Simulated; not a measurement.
Substrate model: beta-cristobalite SiO2(111) with single silanols, 2x2 cell, lowest Si atoms H-capped and held; cell 10.3 x 10.3 Å at 60°; in-plane lattice constant set by hand; about 7 Å thick over the host's atoms, 24 atoms held. The numbers are results of PBE-D3(BJ) (plane waves to 420 eV, PAW), not measurements. k mesh 1 x 1 x 1. The slab states were run without spin polarisation. No spin-orbit coupling. Results hold for this slab, coverage and mesh. Energies are static: no zero-point or thermal part. Each state was relaxed from one prepared geometry.

One H2O a cell is brought to the surface left by an earlier step (SnMe4 exchanges a ligand with a surface O-H group and alkane forms), after CH4 has left. Relaxed result near the molecule:

```csv
atom,x (Å),y (Å),z (Å)
O(28),11.119,5.224,7.499
O(48),4.949,8.731,9.219
H(49),4.041,8.552,9.500
O(50),7.656,4.004,9.168
O(52),12.804,4.220,9.213
H(53),3.393,4.022,9.468
O(54),10.021,8.777,9.221
H(55),9.089,8.835,9.475
Sn(a0),7.979,4.753,11.027
C(a5),6.294,6.074,11.274
H(a6),5.374,5.488,11.153
H(a7),6.306,6.515,12.276
H(a8),6.303,6.866,10.517
C(a9),9.947,5.604,10.868
H(a10),10.347,5.828,11.864
H(a11),10.604,4.879,10.375
H(a12),9.931,6.525,10.275
C(a13),7.848,2.897,12.115
H(a14),7.473,3.066,13.130
H(a15),7.157,2.240,11.572
H(a16),8.832,2.416,12.158
O(b0),8.404,5.678,13.953
H(b1),8.836,6.546,13.908
H(b2),9.093,5.086,14.294
```

Task: What is the adsorption energy against the free H2O and the slab before, and how much of it is dispersion?

Result: -0.16 eV (negative: bound); the D3 term gives -0.09 eV of it. Its closest contacts to the rest of the cell: H(b1)...H(a10) 2.64 Å, O(b0)...H(a7) 2.81 Å, H(b2)...H(a10) 2.83 Å.

Here SnMe4 is tetramethyltin. The cristobalite slab is an idealised model of a hydroxylated silica surface, not a relaxed bulk phase.
